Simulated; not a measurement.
A thermal frame of free sheet of monolayer 1T ZrS2, cell Zr16S32, with vacuum along z, from constant-energy MD with PBE, equilibrated at 900 K (the run averaged 840 K). DFT level: PBE (plane waves, PAW).

| Quantity | Result |
|---|---|
| plane-wave cutoff | 420 eV |
| k-points | Γ only |
| Fermi-Dirac width | 0.078 eV |
| spin | not polarised; no spin-orbit coupling |

A check of the k-sampling: on the last frame of the same run a denser mesh moved the PBE forces by 0.052 eV/Å rms and the free energy by -15 meV/atom.

```
CELL_PARAMETERS angstrom
     14.74216     0.00000     0.00000
     -7.37108    12.76708     0.00000
      0.00000     0.00000    15.89577
ATOMIC_POSITIONS crystal
  S  0.08615 0.17880 0.60688
  S  0.15474 0.10850 0.40614
  Zr 0.00370 0.04333 0.50980
  S  0.09487 0.44637 0.58963
  S  0.18393 0.34751 0.41009
  Zr 0.01203 0.27323 0.48655
  S  0.12132 0.70886 0.57256
  S  0.16219 0.60775 0.38568
  Zr 0.02289 0.54845 0.49924
  S  0.08471 0.94436 0.59810
  S  0.17036 0.87690 0.39978
  Zr 0.99805 0.78444 0.52797
  S  0.31027 0.16799 0.61195
  S  0.40531 0.11899 0.41020
  Zr 0.24272 0.03438 0.49672
  S  0.35506 0.46429 0.60410
  S  0.41639 0.34905 0.40672
  Zr 0.26734 0.28456 0.53231
  S  0.33316 0.70788 0.58709
  S  0.43650 0.61934 0.41018
  Zr 0.26332 0.52558 0.50163
  S  0.33890 0.94120 0.55578
  S  0.43264 0.84689 0.39210
  Zr 0.25499 0.78374 0.45838
  S  0.59111 0.19289 0.56672
  S  0.67646 0.11348 0.38866
  Zr 0.50002 0.02165 0.47509
  S  0.56843 0.44785 0.59365
  S  0.66765 0.36427 0.41051
  Zr 0.51587 0.28365 0.49379
  S  0.58841 0.68144 0.58231
  S  0.69477 0.60846 0.39051
  Zr 0.52394 0.52639 0.47767
  S  0.58459 0.94371 0.59376
  S  0.65896 0.84629 0.40962
  Zr 0.49056 0.77154 0.52243
  S  0.84623 0.19244 0.58153
  S  0.92649 0.09409 0.40274
  Zr 0.75021 0.01423 0.50086
  S  0.84477 0.44358 0.58341
  S  0.93132 0.35838 0.40040
  Zr 0.76143 0.27000 0.48177
  S  0.81969 0.68240 0.59238
  S  0.91780 0.61627 0.41375
  Zr 0.76102 0.52002 0.48831
  S  0.83655 0.94686 0.59257
  S  0.91979 0.85584 0.41970
  Zr 0.75325 0.77644 0.50234
```

Forces from the machine-learned potential CHGNet 0.3.0 on some atoms (eV/Å):

| atom | Fx Fy Fz |
|---|---|
| S5 | -0.161 0.696 0.747 |
| S10 | -0.020 0.341 0.906 |
| S11 | -0.496 -0.777 -0.045 |
| Zr15 | -0.378 0.082 -0.264 |
| S16 | -0.493 -0.484 -1.037 |
| Zr18 | -0.226 0.087 -0.785 |
| Zr21 | 0.055 -0.092 -0.249 |
| S23 | -0.064 0.521 0.194 |
| S25 | 0.538 -0.732 1.108 |
| S26 | 0.264 -0.335 0.397 |
| Zr30 | -1.784 -0.045 1.121 |
| S34 | -0.197 0.750 -0.499 |
| Zr36 | 1.791 0.471 -1.586 |
| Zr45 | -0.934 0.945 1.979 |
| S46 | -0.397 -0.704 0.571 |
| Zr48 | -0.038 0.114 -0.784 |

Question: Give the DFT forces on the same atoms (eV/Å), the Kohn-Sham gap at the supercell's Γ point.

Answer: 
| atom | Fx Fy Fz |
|---|---|
| S5 | -0.106 0.782 1.039 |
| S10 | 0.094 0.699 0.949 |
| S11 | -0.480 -0.822 0.011 |
| Zr15 | 0.043 -0.060 -0.395 |
| S16 | -0.731 -0.823 -1.182 |
| Zr18 | -0.111 0.044 -0.671 |
| Zr21 | 0.325 -0.347 -0.196 |
| S23 | -0.148 0.592 0.489 |
| S25 | 0.609 -0.839 0.979 |
| S26 | 0.181 -0.418 0.569 |
| Zr30 | -1.577 -0.168 1.166 |
| S34 | -0.071 0.849 -0.584 |
| Zr36 | 2.594 0.471 -2.019 |
| Zr45 | 0.041 1.279 2.268 |
| S46 | -0.443 -0.622 0.502 |
| Zr48 | -0.015 0.404 -1.071 |
Kohn-Sham gap at the supercell's Γ point: 1.18 eV
